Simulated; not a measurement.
The parent structure is InSb in the zinc blende structure (space group F-43m, No. 216; a = 6.6346 Å). Axes: x, y, z lie along the cube axes.

(Cell as relaxed with PBE.)

Levels (PAW): PBE (420 eV, no spin-orbit coupling); r2SCAN (500 eV, no spin-orbit coupling).

Each level relaxes its own structure.

```
base                      PBE    r2SCAN
-------------------  --------  --------
volume per atom      36.51 Å³  35.22 Å³
lattice parameter a   6.635 Å   6.556 Å
band gap                 zero      zero
```

It is then changed as follows: biaxial strain +1.22 %, plane normal [111], relaxed out of plane (Cartesian); in-plane vectors clamped, the third vector and the atoms free.

| quantity | PBE | r2SCAN |
|---|---|---|
| energy relative to the base (free energy F) | +2.6 meV/atom | +2.9 meV/atom |
| volume per atom | 37.15 Å³ | 35.84 Å³ |
| valley order (the lowest conduction-band minima on the path, energy above the VBM, named in the base's zone) | Γ 0.03 eV; L along [111] 0.22 eV; L along [1-1-1] 0.40 eV; a point along [001], about 0.8 Å⁻¹ from Γ 1.25 eV | Γ 0.04 eV; L along [111] 0.53 eV; L along [1-1-1] 0.74 eV; a point along [001], about 0.8 Å⁻¹ from Γ 1.43 eV |
| pressure (mean of the normal stresses, compression positive) | -0.6 GPa | -0.7 GPa |

PBE's energy relative to the base lies 0.3 meV/atom below r2SCAN's; PBE's volume per atom lies 1.31 Å³ above r2SCAN's (3.7 %); both order the valleys alike. Neither level is exact; r2SCAN is the comparison here, not a measurement.

Spin-orbit coupling, missing from the scalar runs, can matter with Sb. Whether these cells are dynamically stable was not tested. The final runs are not spin-polarised. Gaps under 0.05 eV, about the width of the smearing, are given as zero. A zero or small gap of InSb can be the functional's error rather than a property of the material.
